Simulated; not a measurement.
Defect migration in K2GeF6 (P-3m1): F vacancy, charge state +1. Computed with PBE, PAW (plane waves to 420 eV).

Cell of 72 host sites held at the relaxed PBE lattice; the Γ point alone; Fermi-Dirac width 0.01 eV, spin-restricted; finite-size errors left in. No zero-point or tunnelling terms. The charge state is imposed; whether it is stable for some Fermi level was not computed. Forms of the defect that were not tried may lie lower.

Barriers: single points on a 2×2×2 k-point mesh shifted by half a step along c at the bands' geometries.

Relaxed starting cell (atoms counted from 1):

```
K16F47Ge8
1.0
   11.51881     0.00000     0.00000
   -5.75940     9.97558     0.00000
    0.00000     0.00000     9.60997
K Ge F
16 8 47
Direct
  0.17017   0.33827   0.35629
  0.16592   0.33568   0.86716
  0.15011   0.81560   0.34940
  0.16376   0.83214   0.85352
  0.67519   0.35191   0.34259
  0.67519   0.34488   0.86654
  0.68068   0.82779   0.33680
  0.66522   0.83319   0.86094
  0.32611   0.17087   0.13839
  0.32608   0.17782   0.66068
  0.33589   0.66765   0.14448
  0.32077   0.64729   0.66536
  0.83920   0.16984   0.14993
  0.85272   0.16659   0.65359
  0.83625   0.67083   0.13628
  0.83147   0.66925   0.64703
  0.99887   0.00010   0.99144
  0.00666   0.99893   0.48885
  0.00306   0.50247   0.01035
  0.99502   0.49330   0.51300
  0.50090   0.00756   0.00562
  0.50129   0.97948   0.50408
  0.50090   0.50311   0.00147
  0.50081   0.50309   0.50161
  0.42491   0.08245   0.89528
  0.42571   0.57984   0.39360
  0.42394   0.57908   0.89507
  0.93536   0.07700   0.37810
  0.92258   0.07653   0.88481
  0.91964   0.57042   0.40602
  0.92680   0.57863   0.90353
  0.07949   0.42718   0.11803
  0.07223   0.41752   0.62008
  0.07487   0.92369   0.09747
  0.07814   0.92099   0.59994
  0.57832   0.42810   0.10802
  0.57603   0.42658   0.60978
  0.58037   0.93322   0.11026
  0.57385   0.93063   0.63658
  0.42587   0.35099   0.39386
  0.42369   0.35054   0.89508
  0.43016   0.85401   0.37542
  0.42163   0.85376   0.90120
  0.92386   0.34402   0.40162
  0.92711   0.35006   0.90422
  0.92981   0.84630   0.38143
  0.92248   0.84865   0.88360
  0.07508   0.15250   0.09847
  0.08206   0.15144   0.59600
  0.07944   0.65494   0.11727
  0.06621   0.64239   0.62398
  0.57656   0.15871   0.11558
  0.49941   0.13231   0.50110
  0.57754   0.65612   0.10779
  0.57498   0.65523   0.60914
  0.16189   0.07130   0.38550
  0.15138   0.07753   0.88451
  0.14994   0.57476   0.40946
  0.15536   0.57850   0.90302
  0.66038   0.06321   0.41605
  0.65065   0.08518   0.89452
  0.65405   0.57981   0.39527
  0.65247   0.57914   0.89369
  0.34929   0.42738   0.10932
  0.34743   0.42621   0.60804
  0.35161   0.93549   0.11760
  0.34216   0.90409   0.59252
  0.85059   0.42719   0.11731
  0.83981   0.40995   0.61631
  0.84654   0.92379   0.09873
  0.85182   0.92532   0.59229
```
Cell charge +1.

End state 1 differs by these moves (Å; atoms that move under 0.15 Å are left out):

| atom | element | Δx | Δy | Δz |
|---|---|---|---|---|
| 3 | K | 0.01 | 0.10 | 0.13 |
| 4 | K | -0.14 | -0.07 | -0.13 |
| 5 | K | 0.01 | -0.13 | 0.08 |
| 6 | K | 0.09 | 0.07 | -0.18 |
| 7 | K | -0.18 | 0.08 | 0.19 |
| 8 | K | 0.17 | -0.13 | -0.24 |
| 9 | K | -0.05 | 0.04 | 0.19 |
| 10 | K | 0.07 | -0.03 | -0.25 |
| 11 | K | 0.09 | -0.18 | 0.07 |
| 12 | K | 0.04 | 0.16 | -0.17 |
| 13 | K | 0.10 | 0.10 | 0.14 |
| 14 | K | -0.22 | -0.02 | -0.13 |
| 21 | Ge | 0.28 | -0.07 | -0.08 |
| 22 | Ge | -0.21 | 0.21 | -0.08 |
| 23 | Ge | 0.06 | -0.09 | -0.13 |
| 25 | F | -0.18 | -0.83 | 1.01 |
| 27 | F | 0.08 | -0.13 | -0.17 |
| 28 | F | -0.16 | 0.00 | 0.15 |
| 38 | F | -0.02 | -0.04 | 0.15 |
| 39 | F | -0.01 | -0.10 | -0.35 |
| 41 | F | 0.14 | -0.11 | -0.10 |
| 42 | F | -0.14 | -0.03 | 0.08 |
| 43 | F | 0.26 | -0.12 | 0.07 |
| 52 | F | 0.24 | 0.01 | -0.29 |
| 53 | F | 0.66 | 0.18 | 1.01 |
| 54 | F | 0.02 | -0.07 | -0.16 |
| 56 | F | -0.17 | 0.06 | 0.07 |
| 60 | F | -0.24 | 0.17 | -0.24 |
| 61 | F | -0.01 | -0.12 | -0.29 |
| 63 | F | 0.07 | -0.07 | -0.12 |
| 64 | F | 0.05 | -0.08 | -0.14 |
| 66 | F | -0.04 | 1.40 | 2.57 |
| 67 | F | -0.11 | 0.20 | 0.13 |

What is the computed forward and backward barriers to end state 1 (PBE, PAW)?

forward 0.23 eV, backward 0.23 eV; at the saddle point atom 66 has neighbours Ge at 1.95, Ge at 2.34 Å. The saddle point's order was not checked.
